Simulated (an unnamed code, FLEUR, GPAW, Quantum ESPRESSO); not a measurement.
Code comparison for LuAgO2 (R-3m, 4 atoms in the cell)

Self-consistent single point.

```
LuAgO2
1.0
    1.68680     0.97387     6.19663
   -1.68680     0.97387     6.19663
    0.00000    -1.94775     6.19663
Lu Ag O
1 1 2
Cartesian
  0.00000   0.00000   9.29495
  0.00000   0.00000   0.00000
  0.00000   0.00000  16.52448
  0.00000   0.00000   2.06541
```

All programs got the same cell, k-point mesh and kind of occupations (in the unnamed code's words: kpoints.mp_grid.grid = 9 9 9; scf.occupations.method = fermi_dirac; scf.occupations.width = 0.0037 Ry); potentials, basis and cutoffs are each program's usual ones.

| code | model | largest force (eV/Å) | gap on the mesh (eV) | cutoff |
|---|---|---|---|---|
| GPAW | LDA (Perdew-Wang 92), GPAW PAW datasets LDA (gpaw-data 1.0.1) | 0.476 | 2.098 | 900 eV |
| Quantum ESPRESSO | LDA (PZ), PSlibrary PAW (LDA) pseudopotentials | 0.266 | 2.227 | 55 Ry |
| unnamed code | LDA (PW92), default PAW files made with PBE | 0.386 | 2.102 | default |
| FLEUR | LDA (Vosko-Wilk-Nusair), all-electron FLAPW (FLEUR), scalar-relativistic valence | 0.364 | 2.103 | Kmax 4.6 1/bohr |

Gaps are read on the mesh.

The spread over the programs that give each value: largest force within 0.210 eV/Å; gap on the mesh within 0.129 eV.

The starting cell comes from a database of computed structures (which also holds hypothetical and non-ambient phases and stackings), without a prior relaxation at this level. On the unnamed code's run: Spin-orbit coupling is off. In the base run, with a pressure of about -4 GPa the cell is away from its equilibrium volume at this level.

Question: Why do the programs differ, and what cannot be compared?

Answer: Differences of this kind can come from the potentials, where these differ, and from what each basis and cutoff leave unconverged. The valence holds different numbers of electrons (GPAW 54, Quantum ESPRESSO 34, the unnamed code 56, FLEUR 54): Quantum ESPRESSO's Lu potential keeps the filled 4f shell frozen in the core, while the other programs treat it as valence. The zero of total energies and Fermi levels follows the potentials and each program's conventions, so they are not compared here. FLEUR treats all electrons, but the usual bases taken here (sphere radii, linearisation, local orbitals, empty states) were not tested for convergence, so the values are no reference for the others. The unnamed code's smearing width was typed in Ry to four decimals, so it matches the others to a few per cent. The same LDA comes in different parametrisations, which differ slightly. In the gap, Quantum ESPRESSO (by 0.125) lies more than 0.12 eV from the median of the plane-wave programs.

Left out of this page: ABINIT (failed or unconverged).

Keys are those of the unnamed code.
